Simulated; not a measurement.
A structure of (BaTiO3)7/(SrVO3)2 cubic perovskite (001) superlattice on SrVO3 (BaTiO3 held in this type, which need not be the stable form; untilted, as the cell's symmetry holds it, where a distortion can lie lower) off equilibrium:

```yaml
crystal:
  lattice:
    - [3.85821, 0.00000, 0.00000]
    - [0.00000, 3.85821, 0.00000]
    - [0.00000, 0.00000, 36.74076]
  atoms:
    - { symbol: Ba, position: [0.00000, 0.00000, 0.00000] }
    - { symbol: O, position: [0.50000, 0.50000, 0.00000] }
    - { symbol: Ti, position: [0.50000, 0.50000, 0.05643] }
    - { symbol: O, position: [0.50000, 0.00000, 0.05643] }
    - { symbol: O, position: [0.00000, 0.50000, 0.05643] }
    - { symbol: Ba, position: [0.00000, 0.00000, 0.11285] }
    - { symbol: O, position: [0.50000, 0.50000, 0.11285] }
    - { symbol: Ti, position: [0.50000, 0.50000, 0.16928] }
    - { symbol: O, position: [0.50000, 0.00000, 0.16928] }
    - { symbol: O, position: [0.00000, 0.50000, 0.16928] }
    - { symbol: Ba, position: [0.00000, 0.00000, 0.22571] }
    - { symbol: O, position: [0.50000, 0.50000, 0.22571] }
    - { symbol: Ti, position: [0.50000, 0.50000, 0.28213] }
    - { symbol: O, position: [0.50000, 0.00000, 0.28213] }
    - { symbol: O, position: [0.00000, 0.50000, 0.28213] }
    - { symbol: Ba, position: [0.00000, 0.00000, 0.33856] }
    - { symbol: O, position: [0.50000, 0.50000, 0.33856] }
    - { symbol: Ti, position: [0.50000, 0.50000, 0.39499] }
    - { symbol: O, position: [0.50000, 0.00000, 0.39499] }
    - { symbol: O, position: [0.00000, 0.50000, 0.39499] }
    - { symbol: Ba, position: [0.00000, 0.00000, 0.45141] }
    - { symbol: O, position: [0.50000, 0.50000, 0.45141] }
    - { symbol: Ti, position: [0.50000, 0.50000, 0.50784] }
    - { symbol: O, position: [0.50000, 0.00000, 0.50784] }
    - { symbol: O, position: [0.00000, 0.50000, 0.50784] }
    - { symbol: Ba, position: [0.00000, 0.00000, 0.56427] }
    - { symbol: O, position: [0.50000, 0.50000, 0.56427] }
    - { symbol: Ti, position: [0.50000, 0.50000, 0.62070] }
    - { symbol: O, position: [0.50000, 0.00000, 0.62070] }
    - { symbol: O, position: [0.00000, 0.50000, 0.62070] }
    - { symbol: Ba, position: [0.00000, 0.00000, 0.67712] }
    - { symbol: O, position: [0.50000, 0.50000, 0.67712] }
    - { symbol: Ti, position: [0.50000, 0.50000, 0.73355] }
    - { symbol: O, position: [0.50000, 0.00000, 0.73355] }
    - { symbol: O, position: [0.00000, 0.50000, 0.73355] }
    - { symbol: Sr, position: [0.00000, 0.00000, 0.78802] }
    - { symbol: O, position: [0.50000, 0.50000, 0.78802] }
    - { symbol: V, position: [0.50000, 0.50000, 0.84052] }
    - { symbol: O, position: [0.50000, 0.00000, 0.84052] }
    - { symbol: O, position: [0.00000, 0.50000, 0.84052] }
    - { symbol: Sr, position: [0.00000, 0.00000, 0.89303] }
    - { symbol: O, position: [0.50000, 0.50000, 0.89303] }
    - { symbol: V, position: [0.50000, 0.50000, 0.94553] }
    - { symbol: O, position: [0.50000, 0.00000, 0.94553] }
    - { symbol: O, position: [0.00000, 0.50000, 0.94553] }
```

Level of theory: PBE (plane waves to 420 eV, PAW). Scalar-relativistic, without spin–orbit coupling; the runs are not spin-polarised. Its k-point mesh 10×10×1, Fermi–Dirac width 0.05 eV.

Task: What forces act on the atoms (eV/Å, in the order given), and what is the pressure?

Result: 
```
atom     Fx     Fy      Fz
----  -----  -----  ------
Ba1   0.000  0.000   0.295
O2    0.000  0.000  -0.019
Ti3   0.000  0.000   0.138
O4    0.000  0.000  -0.044
O5    0.000  0.000  -0.044
Ba6   0.000  0.000   0.021
O7    0.000  0.000  -0.036
Ti8   0.000  0.000   0.011
O9    0.000  0.000  -0.005
O10   0.000  0.000  -0.005
Ba11  0.000  0.000   0.005
O12   0.000  0.000  -0.009
Ti13  0.000  0.000   0.008
O14   0.000  0.000  -0.003
O15   0.000  0.000  -0.003
Ba16  0.000  0.000   0.003
O17   0.000  0.000  -0.006
Ti18  0.000  0.000   0.007
O19   0.000  0.000  -0.002
O20   0.000  0.000  -0.002
Ba21  0.000  0.000   0.002
O22   0.000  0.000  -0.005
Ti23  0.000  0.000   0.006
O24   0.000  0.000  -0.001
O25   0.000  0.000  -0.001
Ba26  0.000  0.000  -0.002
O27   0.000  0.000  -0.005
Ti28  0.000  0.000   0.013
O29   0.000  0.000   0.005
O30   0.000  0.000   0.005
Ba31  0.000  0.000  -0.052
O32   0.000  0.000  -0.037
Ti33  0.000  0.000  -0.262
O34   0.000  0.000   0.276
O35   0.000  0.000   0.276
Sr36  0.000  0.000  -0.230
O37   0.000  0.000  -0.097
V38   0.000  0.000   0.304
O39   0.000  0.000  -0.008
O40   0.000  0.000  -0.008
Sr41  0.000  0.000   0.020
O42   0.000  0.000   0.046
V43   0.000  0.000  -0.061
O44   0.000  0.000  -0.246
O45   0.000  0.000  -0.246
```

Pressure: 8.37 GPa.
